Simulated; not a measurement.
Response to strain in WC

The parent structure is WC (space group P-6m2, No. 187; a = 2.9225 Å, c = 2.8462 Å; relaxed with 0.1 eV smearing). Axes: x lies along a and z along c of the hexagonal cell.

Strains are applied to the cell and any free atomic positions relax.

Level of theory: PBE (PAW, scalar-relativistic without spin-orbit coupling).

Candidates:
(a) uniaxial strain ε_zz = −3.00 %
(b) uniaxial strain ε_zz = +2.50 %
(c) uniaxial strain ε_zz = +0.50 %

Notes on the quantities. energy relative to the base: free energy F.

**Question.** Order them by energy relative to the base, lowest first.

**Answer.** (c) uniaxial strain ε_zz = +0.50 % (+0.8 meV/atom), (b) uniaxial strain ε_zz = +2.50 % (+18 meV/atom), (a) uniaxial strain ε_zz = −3.00 % (+30 meV/atom)

Whether these cells are dynamically stable was not tested. All final runs are without spin polarisation.
